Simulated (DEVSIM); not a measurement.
System: TiN/SiO2/p-GaAs capacitor, at 400 K.

| layer (left to right) | material | thickness (nm) | Na (cm⁻³) |
|---|---|---|---|
| 1 | SiO2 | 2.70 | - |
| 2 | GaAs | 660 | 9.5e17 |

Metal gate on the left, work function 4.7 eV. Fixed charge at the semiconductor interface 0 cm⁻² (in units of +e); no interface traps.

Constants are typed, rounded textbook-type inputs, not results; the design itself was drawn at random and stands for no fabricated device. Values at 300 K; Nc and Nv go as T^1.5, mobilities as T to minus their exponent, the gap by Varshni's rule with the affinity fixed.

| parameter | SiO2 | GaAs |
|---|---|---|
| gap (eV) | 9 | 1.424 |
| affinity (eV) | 0.9 | 4.07 |
| permittivity | 3.9 | 12.9 |
| Nc (cm⁻³) | - | 4.7e17 |
| Nv (cm⁻³) | - | 9e18 |
| Varshni α (eV/K) | - | 0.000541 |
| Varshni β (K) | - | 204 |

Simulated with DEVSIM: 1D Poisson equation in equilibrium, Boltzmann statistics, complete ionisation; no quantum confinement or tunnelling. Metal contacts follow the ideal Schottky-Mott rule: no Fermi-level pinning, no interface dipoles.

The interface trap density was swept, all else fixed.

```
interface trap density (cm^-2 eV^-1)  minimum of the low-frequency capacitance (μF/cm²)  flat-band voltage (V)
------------------------------------  -------------------------------------------------  ---------------------
0                                                                                 0.233                  -0.65
1e10                                                                              0.234                  -0.66
1e11                                                                              0.243                  -0.67
3e11                                                                              0.264                  -0.69
1e12                                                                              0.330                  -0.76
2e12                                                                              0.411                  -0.87
```

From the first row to the last the minimum of the low-frequency capacitance goes from 0.233 to 0.411. From the first row to the last the flat-band voltage goes from -0.65 to -0.87.
